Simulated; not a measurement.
Results of PBE0 (plane waves, PAW) for MoS2 (P6₃/mmc, No. 194; start mp-1018809). Its prismatic layers are stacked with Mo directly above Mo, unlike in molybdenite (2H), which has the same space group but Mo above S.

From the output:

```
WARN output.stress: scf.exx.energy_threshold = 1e-6 eV is looser than the 6e-8 eV advised for a stress under a hybrid functional (1e-8 eV for each atom of the …
Crystal: 6 atoms, lattice volume = 111.497 Å³
Basis set: ecut = 460 eV, 2541 PW (Γ), exchange–correlation on 48×48×192 points (8 copies of the dense FFT grid, shifted against one another)
Bands: 32, of which v1, the nominal top of the filled ones, is band 26 counted from 1 (25 counted from 0)
Symmetry: 24 space group operations
Space group: P63/mmc (ITA 194), of the structure as read, at distance tolerance 4.8e-5 Å
k-points: 24 of 162
Initial density: superposition of atomic densities (chi_scale 0.1, normalization cell, long waves kept (reshape's long-wave potential 0.10 eV rms))
Functional: x = pbe(κ = 0.804, μ = 0.2195149727645171), c = pbe(β = 0.06672455060314922), warm-up for x = 0.75 pbe(κ = 0.804, μ = 0.2195149727645171) + 0.25 exact, c = pbe(β = 0.06672455060314922)
SCF iter   1: F=—  HF=-13527.070169 eV  |F-HF|=—  |Δ(HF+E_count)|=         —  Δρ=5.94e-2  dr2=4.99e0
SCF iter   2: F=—  HF=-13525.822828 eV  |F-HF|=—  |Δ(HF+E_count)|=    1.25e0  Δρ=2.96e-2  dr2=1.39e0
  ...
Crystal: 6 atoms, lattice volume = 111.497 Å³
Initial density: handed on by an earlier stage of this run
Functional: x = 0.75 pbe(κ = 0.804, μ = 0.2195149727645171) + 0.25 exact, c = pbe(β = 0.06672455060314922)
Crystal: 6 atoms, lattice volume = 111.497 Å³
SCF iter   5: F=—  HF=-13531.666236 eV  |F-HF|=—  |Δ(HF+E_count)|=   9.67e-9  Δρ=1.02e-6  dr2=7.88e-10
SCF iter   6: F=-13531.666236 eV  HF=-13531.666236 eV  |F-HF|=2.91e-11  |Δ(HF+E_count)|=  2.02e-10  Δρ=1.31e-7  dr2=2.05e-10
SCF 3 converged in 6 iterations: F = -13531.666236 eV  dr2 = 2.05e-10
Free energy (F): -13531.666236 eV
Internal energy: -13531.666236 eV  (E = F + TS)
E sigma→0 (E₀):  -13531.666236 eV
Fermi energy:    10.529473 eV
--- Forces (eV/Å), atoms counted from 1 ---
  atom   1  Mo     0.00000000     0.00000000     0.00000000
  atom   2  Mo     0.00000000    -0.00000000     0.00000000
  atom   3  S     -0.00000000    -0.00000000    -0.21465911
  atom   4  S     -0.00000000     0.00000000     0.21465911
  atom   5  S      0.00000000     0.00000000    -0.21465911
  atom   6  S      0.00000000    -0.00000000     0.21465911
--- Stress (GPa, compression-positive) ---
        0.370565       0.000000       0.000000
        0.000000       0.370565       0.000000
        0.000000       0.000000      -0.738274
  P = ⅓ Tr σ = 0.0010 GPa (0.010 kbar)
```

Problem. Write an input file that produces this run.

Solution. Several could match; the one computed here: 
Input:
```yaml
crystal:
  lattice:
    - [3.1426496554, 0.0, 0.0]
    - [-1.5713248277, 2.7216144367, 0.0]
    - [0.0, 0.0, 13.0359047006]
  atoms:
    - { symbol: Mo, position: [0.0, 0.0, 0.25] }
    - { symbol: Mo, position: [0.0, 0.0, 0.75] }
    - { symbol: S, position: [0.3333333333, 0.6666666667, 0.3695218766] }
    - { symbol: S, position: [0.6666666667, 0.3333333333, 0.6304781234] }
    - { symbol: S, position: [0.6666666667, 0.3333333333, 0.8695218766] }
    - { symbol: S, position: [0.3333333333, 0.6666666667, 0.1304781234] }
basis:
  ecutwfc: 460
  ecutrho_ratio: 4
  xc_grid: 2
kpoints:
  mp_grid: { grid: [9, 9, 2] }
  band_path: { path: [[0, 0, 0], [0.179687, 0.177083, 0.0]], npoints: 1 }
hamiltonian:
  xc: pbe0
  dispersion: none
  pseudopotentials: { paw: { folder: ./paw }, kind: paw }
scf:
  occupations: { method: fermi_dirac, width: 0.01 }
  convergence: { dr2_threshold: 0.0000000006 }
output:
  forces: true
  stress: true
  eigenvalues: true
  write_bands: true
```

The PAW data were made under PBE.

Note: cell and atoms aren't relaxed at this level (largest force 0.21 eV/Å). Note: the cell has widely spaced layers and the level no dispersion term, so their spacing and the moduli can rest on weak binding.

A start named mp-… is a Materials Project structure, which can be a computed phase never made.

The program is a first-principles code.
